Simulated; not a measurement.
# PBE against PBEsol: GeO2, biaxial strain +1.46 %, plane normal [001], relaxed out of plane

Base system: GeO$_{2}$ in the rutile structure (space group P4_2/mnm, No. 136; a = 4.488 Å, c = 2.905 Å). Axes: x, y, z lie along a, b, c of the conventional cell.

(Cell as relaxed with PBE.)

Levels (PAW): PBE (420 eV, no SOC); PBEsol (420 eV, no SOC).

Each level relaxes its own structure.

```json
[
 {"base": "volume per atom", "PBE": "9.75 Å³", "PBEsol": "9.43 Å³"},
 {"base": "lattice parameter a", "PBE": "4.488 Å", "PBEsol": "4.428 Å"},
 {"base": "band gap", "PBE": "1.23 eV", "PBEsol": "1.57 eV"}
]
```

Modification: biaxial strain +1.46 %, plane normal [001], relaxed out of plane (Cartesian); in-plane vectors clamped, the third vector and the atoms free.

```csv
quantity,PBE,PBEsol
out-of-plane strain,-0.83 %,-0.86 %
band gap,1.14 eV,1.45 eV
shift of the gap caused by the change,-0.08 eV,-0.12 eV
electron mass,"0.19 mₑ out of plane, 0.22 mₑ in plane (at Γ)","0.20 mₑ out of plane, 0.24 mₑ in plane (at Γ)"
```

PBE's band gap lies 0.31 eV below PBEsol's; PBE's shift of the gap caused by the change lies 0.033 eV above PBEsol's. Neither level is exact; PBEsol is the comparison here, not a measurement.

Effective masses come from finite differences of ±0.01 Å⁻¹. No phonon test of stability was made.
